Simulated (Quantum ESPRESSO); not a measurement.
Input and output of a self-consistent single point for Al3Ga (Pm-3m, 4 atoms in the cell) (Quantum ESPRESSO)

Method of the run: PBEsol, PseudoDojo standard norm-conserving (PBESOL) pseudopotentials (plane waves; Quantum ESPRESSO 7.5).

Input as run:

```fortran
&CONTROL
    calculation = 'scf'
    prefix = 'run'
    outdir = './tmp'
    pseudo_dir = './'
    tprnfor = .true.
    tstress = .true.
/
&SYSTEM
    ibrav = 1
    celldm(1) = 7.56417683
    nat = 4
    ntyp = 2
    ecutwfc = 80
    occupations = 'smearing'
    smearing = 'cold'
    degauss = 0.0073499
/
&ELECTRONS
    conv_thr = 1e-10
    mixing_beta = 0.4
/
ATOMIC_SPECIES
Al    26.9815  Al.upf
Ga    69.7230  Ga.upf
ATOMIC_POSITIONS {crystal}
Al    0.50000000    0.50000000    0.00000000
Al    0.00000000    0.50000000    0.50000000
Al    0.50000000    0.00000000    0.50000000
Ga    0.00000000    0.00000000    0.00000000
K_POINTS {automatic}
11 11 11  1 1 1
```

Output, abridged:

```
     G-vector sticks info
     --------------------
     sticks:   dense  smooth     PW     G-vecs:    dense   smooth      PW
     Sum        1457    1457    421                41851    41851    6619

     bravais-lattice index     =            1
     lattice parameter (alat)  =       7.5642  a.u.
     unit-cell volume          =     432.7978 (a.u.)^3
     number of atoms/cell      =            4
     number of atomic types    =            2
     number of electrons       =        22.00
     number of Kohn-Sham states=           15
     kinetic-energy cutoff     =      80.0000  Ry
     charge density cutoff     =     320.0000  Ry
     scf convergence threshold =      1.0E-10
     mixing beta               =       0.4000
     number of iterations used =            8  plain     mixing
     Exchange-correlation= PBESOL
                           (   1   4  10   8   0   0   0)

     crystal axes: (cart. coord. in units of alat)
               a(1) = (   1.000000   0.000000   0.000000 )
               a(2) = (   0.000000   1.000000   0.000000 )
               a(3) = (   0.000000   0.000000   1.000000 )

     reciprocal axes: (cart. coord. in units 2 pi/alat)
               b(1) = (  1.000000  0.000000  0.000000 )
               b(2) = (  0.000000  1.000000  0.000000 )
               b(3) = (  0.000000  0.000000  1.000000 )

     ./Al.upf
     Pseudo is Norm-conserving + core correction, Zval =  3.0
     Using radial grid of 1876 points,  6 beta functions with:

     ./Ga.upf
     Pseudo is Norm-conserving + core correction, Zval = 13.0
     Using radial grid of 1902 points,  6 beta functions with:

     atomic species   valence    mass     pseudopotential
     Al                3.00    26.98150     Al( 1.00)
     Ga               13.00    69.72300     Ga( 1.00)

     48 Sym. Ops., with inversion, found

   Cartesian axes

     site n.     atom                  positions (alat units)
         1        Al     tau(   1) = (   0.5000000   0.5000000   0.0000000  )
         2        Al     tau(   2) = (   0.0000000   0.5000000   0.5000000  )
         3        Al     tau(   3) = (   0.5000000   0.0000000   0.5000000  )
         4        Ga     tau(   4) = (   0.0000000   0.0000000   0.0000000  )

     number of k points=    56  Marzari-Vanderbilt smearing, width (Ry)=  0.0073
                       cart. coord. in units 2pi/alat
        k(    1) = (   0.0454545   0.0454545   0.0454545), wk =   0.0120210
        k(    2) = (   0.0454545   0.0454545   0.1363636), wk =   0.0360631
        k(    3) = (   0.0454545   0.0454545   0.2272727), wk =   0.0360631
   [... 53 lines left out ...]

     Dense  grid:    41851 G-vectors     FFT dimensions: (  45,  45,  45)

     Initial potential from superposition of free atoms

     starting charge      21.9905, renormalised to      22.0000

     Self-consistent Calculation

     iteration #  1     ecut=    80.00 Ry     beta= 0.40
     Davidson diagonalization with overlap
     ethr =  1.00E-02,  avg # of iterations =  3.4

     Threshold (ethr) on eigenvalues was too large:
     Diagonalizing with lowered threshold

     Davidson diagonalization with overlap
     ethr =  1.35E-04,  avg # of iterations =  5.0

     total energy              =    -166.61794196 Ry
     estimated scf accuracy    <       0.03310168 Ry

     iteration #  2     ecut=    80.00 Ry     beta= 0.40
     Davidson diagonalization with overlap
     ethr =  1.50E-04,  avg # of iterations =  1.0

     total energy              =    -166.61746652 Ry
     estimated scf accuracy    <       0.00731132 Ry

     iteration #  3     ecut=    80.00 Ry     beta= 0.40
     Davidson diagonalization with overlap
     ethr =  3.32E-05,  avg # of iterations =  2.2

     total energy              =    -166.61771771 Ry
     estimated scf accuracy    <       0.00085305 Ry

   [... 4 blocks of this kind left out ...]

     iteration #  8     ecut=    80.00 Ry     beta= 0.40
     Davidson diagonalization with overlap
     ethr =  6.64E-11,  avg # of iterations =  2.6

     total energy              =    -166.61779826 Ry
     estimated scf accuracy    <       0.00000001 Ry

     iteration #  9     ecut=    80.00 Ry     beta= 0.40
     Davidson diagonalization with overlap
     ethr =  4.86E-11,  avg # of iterations =  2.0

     End of self-consistent calculation

          k = 0.0455 0.0455 0.0455 (  5239 PWs)   bands (ev):

    -5.4588  -5.4588  -5.4321  -5.4321  -5.4321  -2.1241   5.8623   6.1609
     6.1609   7.5769   8.6607   8.6607  13.8895  14.1056  14.1056

          k = 0.0455 0.0455 0.1364 (  5234 PWs)   bands (ev):

    -5.4582  -5.4540  -5.4342  -5.4342  -5.4319  -1.9708   4.6917   6.1563
     6.3113   7.9794   8.8042   9.9965  12.5968  12.7558  14.1935

   [... 54 blocks of this kind left out ...]

     the Fermi energy is     9.5220 ev

!    total energy              =    -166.61779826 Ry
     estimated scf accuracy    <          1.6E-11 Ry
     smearing contrib. (-TS)   =       0.00012984 Ry
     internal energy E=F+TS    =    -166.61792811 Ry

     The total energy is F=E-TS. E is the sum of the following terms:
     one-electron contribution =     -79.60779153 Ry
     hartree contribution      =      56.68686371 Ry
     xc contribution           =     -47.99901181 Ry
     ewald contribution        =     -95.69798847 Ry

     convergence has been achieved in   9 iterations

     Forces acting on atoms (cartesian axes, Ry/au):

     atom    1 type  1   force =     0.00000000    0.00000000    0.00000000
   [... zero for the other atoms too ...]

     Total force =     0.000000     Total SCF correction =     0.000000

          total   stress  (Ry/bohr**3)                   (kbar)     P=       15.90
   0.00010811   0.00000000   0.00000000           15.90        0.00        0.00
   0.00000000   0.00010811   0.00000000            0.00       15.90        0.00
   0.00000000   0.00000000   0.00010811            0.00        0.00       15.90

   JOB DONE.
```

The run converged in 9 iterations.

The starting cell comes from a database of computed structures (which also holds hypothetical and non-ambient phases and stackings), without a prior relaxation at this level.

Cost on one core of a shared machine: roughly a minute.
